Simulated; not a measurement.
For HgBr (I4/mmm, No. 139), PBE (PAW) gives:

* **lattice constant a**: 4.958 Å
* **lattice parameter c**: 11.313 Å

Question: What does r²SCAN+rVV10 (PAW) give for the same quantities?

Answer: 
- lattice constant a: 4.607 Å (drops by 7.1 %)
- lattice parameter c: 11.261 Å (falls by 0.5 %)

Changes are worked out from the printed values.

Unless a cell is named, each level is at its own relaxed cell (PBE 34.76, r²SCAN+rVV10 29.87 Å³/atom).

Levels without +SOC leave out spin–orbit coupling, which shifts energies and cells of such heavy elements.

The program's density-functional and Hartree–Fock values are scalar-relativistic unless marked +SOC, with PAW data made under PBE.
